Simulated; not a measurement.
This concerns the energy of the reaction as written. Reaction: 8 TaPbNO2 (Pma2) → cell A. Negative: the products are lower in energy.

Cell A: a cell of 40 sites of TaPbNO2 (Pma2) with composition Ta8Pb8N8O16, with 0 sites empty, 16 held by another element and 0 atoms off the sites; the host is a cell from a database of computed structures that this text hasn't matched to a measured one; spin state with PBE: run without spin, k-point mesh 3×3×3.
```yaml
crystal:
  lattice:
    - [8.17437, -0.00604, 0.00000]
    - [-0.00604, 8.17437, 0.00000]
    - [0.00000, 0.00000, 8.34568]
  atoms:
    - { symbol: Ta, position: [0.25000, 0.25000, 0.28368] }
    - { symbol: Pb, position: [0.00000, 0.00000, 0.03497] }
    - { symbol: O, position: [0.00000, 0.25000, 0.25789] }
    - { symbol: O, position: [0.25000, 0.00000, 0.25789] }
    - { symbol: N, position: [0.25000, 0.25000, 0.51068] }
    - { symbol: Ta, position: [0.25000, 0.25000, 0.78368] }
    - { symbol: Pb, position: [0.00000, 0.00000, 0.53497] }
    - { symbol: O, position: [0.00000, 0.25000, 0.75789] }
    - { symbol: O, position: [0.25000, 0.00000, 0.75789] }
    - { symbol: N, position: [0.25000, 0.25000, 0.01068] }
    - { symbol: Ta, position: [0.25000, 0.75000, 0.28368] }
    - { symbol: Pb, position: [0.00000, 0.50000, 0.03497] }
    - { symbol: O, position: [0.00000, 0.75000, 0.25789] }
    - { symbol: O, position: [0.25000, 0.50000, 0.25789] }
    - { symbol: N, position: [0.25000, 0.75000, 0.51068] }
    - { symbol: Ta, position: [0.25000, 0.75000, 0.78368] }
    - { symbol: Pb, position: [0.00000, 0.50000, 0.53497] }
    - { symbol: O, position: [0.00000, 0.75000, 0.75789] }
    - { symbol: O, position: [0.25000, 0.50000, 0.75789] }
    - { symbol: N, position: [0.25000, 0.75000, 0.01068] }
    - { symbol: Ta, position: [0.75000, 0.25000, 0.28368] }
    - { symbol: Pb, position: [0.50000, 0.00000, 0.03497] }
    - { symbol: O, position: [0.50000, 0.25000, 0.25789] }
    - { symbol: O, position: [0.75000, 0.00000, 0.25789] }
    - { symbol: N, position: [0.75000, 0.25000, 0.51068] }
    - { symbol: Ta, position: [0.75000, 0.25000, 0.78368] }
    - { symbol: Pb, position: [0.50000, 0.00000, 0.53497] }
    - { symbol: O, position: [0.50000, 0.25000, 0.75789] }
    - { symbol: O, position: [0.75000, 0.00000, 0.75789] }
    - { symbol: N, position: [0.75000, 0.25000, 0.01068] }
    - { symbol: Ta, position: [0.75000, 0.75000, 0.28368] }
    - { symbol: Pb, position: [0.50000, 0.50000, 0.03497] }
    - { symbol: O, position: [0.50000, 0.75000, 0.25789] }
    - { symbol: O, position: [0.75000, 0.50000, 0.25789] }
    - { symbol: N, position: [0.75000, 0.75000, 0.51068] }
    - { symbol: Ta, position: [0.75000, 0.75000, 0.78368] }
    - { symbol: Pb, position: [0.50000, 0.50000, 0.53497] }
    - { symbol: O, position: [0.50000, 0.75000, 0.75789] }
    - { symbol: O, position: [0.75000, 0.50000, 0.75789] }
    - { symbol: N, position: [0.75000, 0.75000, 0.01068] }
```

Reference: TaPbNO2 (Pma2), 40 atoms in the cell, the relaxed perfect crystal repeated, atoms not moved again; this is a cell from a database of computed structures that this text hasn't matched to a measured one, k-point mesh 3×3×3 on the run's own vectors.

All numbers come from an electronic-structure code, plane waves with PAW, the program's default PAW set, cutoff 420 eV, 500 eV for r2SCAN. The structures are at rest with PBE, within the held lattices; other levels are single points on them. HSE06 runs on coarser k-point meshes, mended by the PBE difference between the two meshes. Neutral cells; Fermi-Dirac smearing of at most 0.05 eV in the solids, energies taken to zero width. The lattices are those relaxed with PBE, so at other levels the solids can be strained, which adds to the spread. Larger cells are relaxed from a start prepared with the learned potential CHGNet, on a coarser mesh till forces fall under 0.03 eV/Å, which some starts already meet. A dispersion term (D3(BJ), or D4 for r2SCAN) was computed beside these levels and is taken off wherever the name lacks it. Static lattices, no vibrational contributions. No structure search was made; lower ones may exist. The runs are scalar-relativistic, without spin-orbit coupling. No correction for cell size. Cell A has symmetry P4mm within 0.02 Å and got no random move, so less symmetric positions, which may lie lower, weren't tried.

### Question
Estimate the value that HSE06 returns for this input.

### Answer
2.43 eV, for 8 TaPbNO2 (Pma2) → cell A.

### Question
What do the other levels give, and how wide is the spread?

### Answer
| Level | value (eV) | less HSE06 |
|---|---|---|
| PBE | 2.25 | -0.18 |
| r2SCAN | 2.44 | 0.01 |

The levels shown span 0.19 eV, from PBE (2.25) to r2SCAN (2.44).
